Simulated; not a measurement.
Results of PBEsol (plane waves, PAW) for Rb2O2 (Immm, No. 71, 4 atoms in the cell; start mp-7895).

Run with plane-wave cutoff 500 eV, 12×12×12 k mesh, Fermi–Dirac smearing 0.05 eV, scalar-relativistic PAW data made under PBE.

Cell (relaxed at this level):

```xyz
4
Lattice="-2.0786 2.9642 3.5060 2.0786 -2.9642 3.5060 2.0786 2.9642 -3.5060" Properties=species:S:1:pos:R:3 pbc="T T T"
Rb     0.0000     0.0000     1.8057
Rb     0.0000     0.0000     5.2064
O      0.0000     3.7109     0.0000
O      0.0000     2.2174     0.0000
```

Problem. What does this level give for the band gap?

Solution. 
* **band gap**: 1.85 eV (on the SCF k mesh)

Note: the relaxation could not lower the start's symmetry, so the cell can be a saddle point above a distorted one.

Spin–orbit coupling is not included.

Computed values are for the static lattice.

The result took about 4 core-minutes (a rough figure).

A start named mp-… is a Materials Project structure, which need not be a measured phase.
